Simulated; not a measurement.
The starting structures come from a database of crystals and need not be the phases stable at ambient conditions.

# Evanescent states of Sc$_{4}$C$_{3}$ (I-43d, not sure to be the ambient phase, 14 atoms a cell, 13.4 Å³ an atom) along the normal of (111)

Level of theory: r2SCAN (plane waves, PAW).

No gap correction and no spin-orbit coupling.

Energies count from the valence-band top; κ is the least over a 6×6 mesh across the current.

```
E (eV)  κ (1/Å)  where
------  -------  -----
0.03      0.032      Γ
0.07      0.052      Γ
0.12        ___      Γ
0.17        ___      Γ
0.23        ___      Γ
0.28        ___      Γ
0.33        ___      Γ
0.38        ___      Γ
0.42        ___      Γ
0.47      0.062      Γ
0.53      0.046      Γ
```

**Question.** Some entries are withheld; supply them.

**Answer.** 
- 0.12, κ (1/Å): 0.064
- 0.17, κ (1/Å): 0.072
- 0.23, κ (1/Å): 0.077
- 0.28, κ (1/Å): 0.079
- 0.33, κ (1/Å): 0.079
- 0.38, κ (1/Å): 0.076
- 0.42, κ (1/Å): 0.071
